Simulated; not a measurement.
Consider this model of amorphous Si39N56 on silicon (111). The frame is taken from a snapshot of dynamics held at 300 K (mean kinetic temperature of the stretch 323 K), run with the CHGNet potential and a short-range wall. N atoms were pushed apart under 1.9 Å during the dynamics, to hinder bonds among them. The film was packed at a set density and make-up, and crystal atoms are held in the hot stages. The stretch lasted under a few ps.

```
CELL_PARAMETERS angstrom
      7.73575     0.00000     0.00000
      0.00000    13.39871     0.00000
      0.00000     0.00000    19.82138
ATOMIC_POSITIONS crystal
  Si 0.19745 0.09142 0.02693
  Si 0.88287 0.34192 0.99466
  Si 0.34359 0.57718 0.98243
  Si 0.96022 0.82330 0.05964
  Si 0.69753 0.07605 0.02522
  Si 0.44432 0.27980 0.00438
  Si 0.83734 0.56322 0.97035
  Si 0.49088 0.86031 0.00665
  Si 0.95981 0.99880 0.05807
  Si 0.19455 0.27103 0.06369
  Si 0.08320 0.50470 0.05280
  Si 0.21873 0.73785 0.05764
  Si 0.44482 0.00678 0.05863
  Si 0.71437 0.23569 0.05567
  Si 0.51615 0.43257 0.98076
  Si 0.61488 0.71118 0.03917
  Si 0.00000 0.00000 0.17446
  Si 0.25000 0.25000 0.17446
  Si 0.00000 0.50000 0.17446
  Si 0.25000 0.75000 0.17446
  Si 0.50000 0.00000 0.17446
  Si 0.75000 0.25000 0.17446
  Si 0.50000 0.50000 0.17446
  Si 0.75000 0.75000 0.17446
  Si 0.00000 0.16666 0.21429
  Si 0.25000 0.41667 0.21429
  Si 0.00000 0.66667 0.21429
  Si 0.25000 0.91666 0.21429
  Si 0.50000 0.16666 0.21429
  Si 0.75000 0.41667 0.21429
  Si 0.50000 0.66667 0.21429
  Si 0.75000 0.91666 0.21429
  Si 0.96564 0.15104 0.33171
  Si 0.28084 0.44355 0.32978
  Si 0.03152 0.67830 0.33146
  Si 0.24520 0.90247 0.33694
  Si 0.47476 0.16563 0.33267
  Si 0.84613 0.42755 0.32439
  Si 0.55471 0.67522 0.32910
  Si 0.74516 0.92042 0.32835
  Si 0.21871 0.07139 0.34740
  Si 0.06300 0.28187 0.38897
  Si 0.28812 0.60570 0.37205
  Si 0.99218 0.83395 0.37432
  Si 0.70841 0.09620 0.37060
  Si 0.51927 0.32971 0.33165
  Si 0.79279 0.58779 0.37489
  Si 0.51858 0.83156 0.37132
  Si 0.58429 0.08555 0.59050
  Si 0.92617 0.43618 0.86790
  Si 0.28470 0.97870 0.48763
  Si 0.83448 0.75702 0.61996
  Si 0.05780 0.37727 0.53726
  Si 0.41201 0.66644 0.46860
  Si 0.66257 0.07587 0.74988
  Si 0.94922 0.11697 0.64881
  Si 0.93932 0.58158 0.53126
  Si 0.82431 0.02306 0.88832
  Si 0.63096 0.73329 0.88813
  Si 0.02583 0.23255 0.86049
  Si 0.52697 0.98246 0.89022
  Si 0.10945 0.63590 0.85963
  Si 0.73246 0.30556 0.77153
  Si 0.32305 0.53052 0.57964
  Si 0.96929 0.82032 0.49079
  Si 0.88695 0.41134 0.65363
  Si 0.64150 0.48499 0.51048
  Si 0.32156 0.45925 0.85309
  Si 0.09460 0.35167 0.74379
  Si 0.23466 0.16998 0.55508
  Si 0.18175 0.87443 0.92107
  Si 0.89375 0.05634 0.50603
  Si 0.60050 0.86987 0.52684
  Si 0.44901 0.31550 0.56123
  Si 0.21813 0.09574 0.90571
  Si 0.45297 0.40059 0.70030
  Si 0.36784 0.20554 0.78271
  Si 0.65087 0.51359 0.79120
  Si 0.95009 0.83126 0.84021
  Si 0.19884 0.83213 0.59820
  Si 0.51429 0.73219 0.66495
  Si 0.75125 0.28655 0.44873
  Si 0.31407 0.04397 0.67969
  Si 0.27784 0.62576 0.73019
  Si 0.06012 0.03077 0.77411
  Si 0.16319 0.83948 0.71046
  Si 0.83992 0.65750 0.76568
  N  0.46020 0.18647 0.56996
  N  0.27477 0.57222 0.89260
  N  0.80459 0.56601 0.46416
  N  0.07792 0.62432 0.76961
  N  0.67567 0.36989 0.69737
  N  0.46990 0.56759 0.51868
  N  0.67071 0.06574 0.93682
  N  0.06170 0.37881 0.03820
  N  0.10798 0.42730 0.81910
  N  0.17546 0.88278 0.52058
  N  0.66579 0.00171 0.82110
  N  0.95795 0.91510 0.90658
  N  0.59878 0.19444 0.78084
  N  0.73074 0.68447 0.68244
  N  0.03336 0.80144 0.64756
  N  0.06403 0.38844 0.33765
  N  0.13134 0.08208 0.50254
  N  0.91259 0.71241 0.54100
  N  0.62842 0.80451 0.60176
  N  0.05154 0.90136 0.76802
  N  0.70608 0.66972 0.96111
  N  0.94766 0.25899 0.77927
  N  0.51763 0.78087 0.47172
  N  0.60474 0.35642 0.50167
  N  0.36656 0.62460 0.64491
  N  0.11392 0.76181 0.87266
  N  0.77791 0.75591 0.81997
  N  0.54260 0.05006 0.67593
  N  0.42581 0.41928 0.61042
  N  0.81615 0.09227 0.58503
  N  0.95985 0.32217 0.46896
  N  0.80641 0.50214 0.58501
  N  0.31697 0.30085 0.72845
  N  0.82085 0.92456 0.50655
  N  0.44413 0.38717 0.90096
  N  0.27233 0.92161 0.65833
  N  0.27051 0.84692 0.00065
  N  0.35473 0.75892 0.72923
  N  0.25535 0.08675 0.75641
  N  0.77396 0.75841 0.08679
  N  0.25848 0.20964 0.86087
  N  0.16123 0.11804 0.63073
  N  0.29764 0.98358 0.88907
  N  0.92923 0.56063 0.89273
  N  0.22606 0.29661 0.54010
  N  0.73826 0.40739 0.82496
  N  0.95762 0.31493 0.91491
  N  0.48309 0.98916 0.53539
  N  0.00451 0.09164 0.85840
  N  0.70747 0.34414 0.37261
  N  0.12200 0.51312 0.53046
  N  0.42441 0.51432 0.76452
  N  0.54933 0.85059 0.91743
  N  0.74031 0.44492 0.97978
  N  0.75201 0.14168 0.45687
  N  0.87976 0.07005 0.72262
```

All values below come from PBE, scalar-relativistic without spin-orbit coupling (plane waves to 420 eV, PAW). Sampling: a 2×1×1 Γ-centred mesh; Fermi-Dirac width 0.05 eV; no spin polarisation.

### Question
What static pressure (without the ions' kinetic part) does the frame have on this sampling and cutoff?

### Answer
-0.81 GPa

### Question
What forces act on the atoms?

### Answer

| atom | Fx | Fy | Fz |
|---|---|---|---|
| Si1 | -0.70 | 1.80 | -0.85 |
| Si2 | -1.00 | 0.14 | 0.21 |
| Si3 | -1.17 | 0.58 | 0.98 |
| Si4 | -0.43 | -0.59 | 0.67 |
| Si5 | 0.32 | -0.25 | 0.26 |
| Si6 | 0.39 | -1.34 | 0.49 |
| Si7 | 0.41 | 0.55 | 1.87 |
| Si8 | 0.28 | -0.93 | -1.36 |
| Si9 | -0.77 | -0.67 | 0.00 |
| Si10 | -0.43 | 0.21 | -0.79 |
| Si11 | -0.09 | 1.94 | 0.10 |
| Si12 | -0.09 | 0.00 | -1.92 |
| Si13 | 0.96 | 0.61 | 1.14 |
| Si14 | -0.49 | 0.50 | 0.42 |
| Si15 | -0.05 | 0.69 | -1.62 |
| Si16 | -1.63 | -1.20 | -0.80 |
| Si17 | -0.18 | 0.03 | 0.55 |
| Si18 | -0.07 | 0.26 | 1.38 |
| Si19 | 0.64 | 0.55 | -0.77 |
| Si20 | 0.02 | 0.17 | 0.01 |
| Si21 | -0.42 | -0.05 | 0.38 |
| Si22 | -0.01 | 0.02 | 0.02 |
| Si23 | 0.10 | 0.14 | -0.35 |
| Si24 | 0.26 | 0.05 | 0.60 |
| Si25 | -0.03 | 0.16 | -0.09 |
| Si26 | 0.44 | 0.73 | -0.44 |
| Si27 | 0.15 | -0.11 | -0.13 |
| Si28 | -0.01 | -0.65 | 0.18 |
| Si29 | 0.16 | -0.15 | -0.41 |
| Si30 | -0.51 | -0.09 | -0.76 |
| Si31 | 0.36 | -0.41 | -0.83 |
| Si32 | -0.06 | -0.04 | -1.01 |
| Si33 | -0.24 | -0.06 | -1.09 |
| Si34 | -1.08 | -1.26 | 0.01 |
| Si35 | -0.41 | -0.55 | -0.04 |
| Si36 | 0.96 | 0.23 | -0.45 |
| Si37 | -2.51 | -0.29 | -0.89 |
| Si38 | 0.38 | 0.32 | 0.86 |
| Si39 | -0.64 | -0.75 | -0.03 |
| Si40 | 0.39 | 0.96 | 2.04 |
| Si41 | 1.34 | -0.35 | 1.19 |
| Si42 | 1.68 | 1.63 | 1.18 |
| Si43 | 0.28 | 0.47 | -0.56 |
| Si44 | -0.56 | -0.07 | -0.30 |
| Si45 | 1.62 | -1.75 | 1.18 |
| Si46 | -2.00 | 0.87 | -1.05 |
| Si47 | 0.95 | -0.64 | 0.41 |
| Si48 | -0.98 | -0.53 | 1.48 |
| Si49 | 0.40 | -1.73 | -0.47 |
| Si50 | 0.26 | -1.15 | 0.29 |
| Si51 | 0.27 | 2.20 | -1.14 |
| Si52 | -0.45 | -1.11 | 0.55 |
| Si53 | -1.25 | 0.32 | 1.04 |
| Si54 | -0.37 | 0.92 | 0.72 |
| Si55 | 0.75 | -0.07 | -0.63 |
| Si56 | 0.10 | 0.63 | 0.16 |
| Si57 | -2.61 | 0.00 | 0.97 |
| Si58 | 3.19 | -1.39 | -1.83 |
| Si59 | -0.65 | -0.72 | -0.39 |
| Si60 | 1.57 | -1.15 | -2.66 |
| Si61 | -0.35 | -2.77 | 0.02 |
| Si62 | -0.83 | -0.51 | 0.66 |
| Si63 | 0.67 | -1.78 | 0.31 |
| Si64 | 0.57 | 1.26 | 0.46 |
| Si65 | 0.64 | 1.63 | 0.09 |
| Si66 | -0.77 | -0.06 | -3.10 |
| Si67 | 3.51 | 1.92 | 1.81 |
| Si68 | -1.37 | 0.66 | -0.23 |
| Si69 | -0.75 | 0.39 | 1.15 |
| Si70 | -0.75 | 0.05 | -0.15 |
| Si71 | -0.42 | -0.96 | 0.90 |
| Si72 | -0.16 | 0.47 | -0.51 |
| Si73 | 0.53 | 1.67 | 0.34 |
| Si74 | -0.78 | -0.71 | -2.21 |
| Si75 | -1.11 | 2.13 | 1.21 |
| Si76 | 0.11 | 0.47 | -1.85 |
| Si77 | -0.43 | -1.48 | 1.21 |
| Si78 | 0.17 | 3.02 | 0.78 |
| Si79 | 0.19 | 0.89 | -1.17 |
| Si80 | 3.60 | 0.78 | -2.91 |
| Si81 | -0.47 | -0.56 | -1.30 |
| Si82 | 0.19 | -0.53 | 1.54 |
| Si83 | 0.38 | -1.27 | -1.66 |
| Si84 | 1.99 | 1.46 | -1.77 |
| Si85 | -1.12 | 0.94 | 0.53 |
| Si86 | 3.18 | 0.14 | 2.00 |
| Si87 | -1.99 | -1.47 | -2.28 |
| N88 | 0.34 | -0.12 | 0.15 |
| N89 | 1.23 | 0.05 | 1.03 |
| N90 | -2.19 | -2.09 | -1.66 |
| N91 | -1.25 | 0.97 | 0.10 |
| N92 | 0.43 | -0.29 | 0.28 |
| N93 | 0.59 | -0.86 | -0.24 |
| N94 | -1.54 | -0.19 | 1.03 |
| N95 | 0.58 | -2.03 | 0.50 |
| N96 | 2.89 | -0.87 | -1.38 |
| N97 | -2.75 | -2.35 | -0.25 |
| N98 | 0.15 | -0.70 | 0.26 |
| N99 | -0.99 | 0.40 | -0.33 |
| N100 | -0.83 | 1.18 | -0.18 |
| N101 | 1.40 | 0.34 | 1.99 |
| N102 | -3.10 | -1.55 | 0.60 |
| N103 | -0.48 | 0.43 | 0.59 |
| N104 | -0.65 | -0.21 | -0.38 |
| N105 | 0.98 | 1.04 | -0.12 |
| N106 | -0.23 | 0.75 | 0.49 |
| N107 | -1.35 | 0.41 | 3.24 |
| N108 | 0.26 | 0.34 | 0.73 |
| N109 | 0.19 | 1.06 | -0.81 |
| N110 | 0.44 | 1.40 | -2.29 |
| N111 | -0.48 | -0.64 | 0.50 |
| N112 | -1.74 | -2.06 | 0.20 |
| N113 | 1.34 | 0.84 | 1.08 |
| N114 | 1.18 | 0.06 | -0.01 |
| N115 | -0.46 | 1.13 | -0.30 |
| N116 | -0.96 | 1.34 | 2.43 |
| N117 | -1.57 | 0.26 | -0.27 |
| N118 | -0.95 | -0.37 | -1.09 |
| N119 | -0.46 | 0.15 | -0.50 |
| N120 | -1.03 | 1.99 | 0.01 |
| N121 | -0.25 | -1.16 | -0.07 |
| N122 | -0.17 | 0.58 | 0.07 |
| N123 | -0.52 | 0.55 | 0.46 |
| N124 | -1.84 | -1.07 | -0.83 |
| N125 | -0.84 | -0.96 | 0.63 |
| N126 | 0.69 | 0.34 | 0.66 |
| N127 | 1.66 | 0.66 | 1.41 |
| N128 | -0.46 | -0.61 | -0.15 |
| N129 | 1.02 | 0.23 | 0.48 |
| N130 | 2.25 | -2.01 | -0.51 |
| N131 | 0.90 | -0.20 | -1.65 |
| N132 | 1.75 | -0.16 | 0.20 |
| N133 | -0.04 | 0.28 | -0.18 |
| N134 | -1.26 | 1.38 | 0.54 |
| N135 | 0.58 | -0.52 | 0.44 |
| N136 | -0.61 | 0.83 | 0.41 |
| N137 | 1.86 | 0.11 | 0.37 |
| N138 | 3.21 | -1.46 | 1.72 |
| N139 | -0.51 | -1.82 | -0.49 |
| N140 | 0.59 | 1.34 | -0.20 |
| N141 | 0.86 | 0.60 | -0.25 |
| N142 | 0.25 | 0.09 | -0.82 |
| N143 | 0.71 | -0.22 | 0.78 |
(forces in eV/Å)
